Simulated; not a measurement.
Take a 12-atom supercell of TiGe$_{2}$ (space group Fddd, No. 70; a = 5.0731 Å, b = 8.6619 Å, c = 8.8256 Å) at its relaxed geometry as the base.

The values are results of PBE, without spin-orbit coupling, earlier PAW set, not measurements.

One neutral defect a cell, atoms relaxed at fixed cell.

One change was made to it. Results:

```json
[
 {"quantity": "pressure", "base": "0.0 GPa", "after": "2.0 GPa"},
 {"quantity": "largest displacement of a host atom from its site in the perfect cell", "base": "–", "after": "0.17 Å"}
]
```

**Question.** Name the change that was made.
(A) Ca on a Ti site
(B) H interstitial (started 1.64 Å from the nearest host atom)
(C) Sn on a Ge site

**Answer.** B, H interstitial (started 1.64 Å from the nearest host atom). For comparison, the pressure in the other runs: Ca on a Ti site gives 9.1 GPa; Sn on a Ge site gives 4.8 GPa.

The cell is small, so the values are those of an ordered compound at a high defect concentration; dilute-limit values will differ. All final runs are without spin polarisation.
